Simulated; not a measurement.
Model: Si(100) 2x1 dimer surface, one row of 4 dimers, 5 layers, bottom layer H-capped and fixed, every top atom capped by H; cell 7.7 x 15.3 Å; one H replaced by OH; about 5 Å thick over the host's atoms, 24 atoms held; the lower dihydride is canted and the layers over it are shifted sideways by a few tenths of an Å, alike in all states. These are PBE-D3(BJ) (plane waves to 420 eV, PAW) values and carry that method's errors. k mesh 2 x 1 x 1. The slab states were run without spin polarisation. Slab thickness, cell and mesh are as stated and are not converged limits. No zero-point or entropy terms are included. Each state was relaxed from one prepared geometry.

End state of this step: H2O attacks the fragment of TMA (once exchanged) and alkane forms. Atoms near the product:

```csv
atom,x (Å),y (Å),z (Å)
Si(3),4.072,4.476,7.601
H(30),8.805,4.454,9.008
H(31),4.600,4.446,9.007
Si(32),9.337,8.309,7.591
H(60),8.819,8.298,9.001
O(63),4.625,8.297,9.178
Al(a0),5.306,8.973,10.589
C(a5),6.822,10.190,10.509
H(a6),6.555,11.179,10.907
H(a7),7.678,9.821,11.093
H(a8),7.162,10.329,9.475
C(a9),6.843,6.341,10.728
H(a10),7.666,5.875,11.283
H(a11),6.412,5.631,10.014
H(a12),7.253,7.197,10.172
O(b0),4.400,8.641,12.007
H(b1),6.066,6.645,11.444
H(b2),4.658,9.014,12.858
```

What energy does it take to move CH4 into the gas, one a cell, with the surface relaxed behind it, and what are its closest contacts before it leaves?

0.22 eV. Its closest contacts to the rest of the cell: H(a12)...H(60) 2.25 Å, H(a11)...H(31) 2.39 Å, H(b1)...Al(a0) 2.59 Å.

Here TMA is trimethylaluminium monomer, Al(CH3)3.
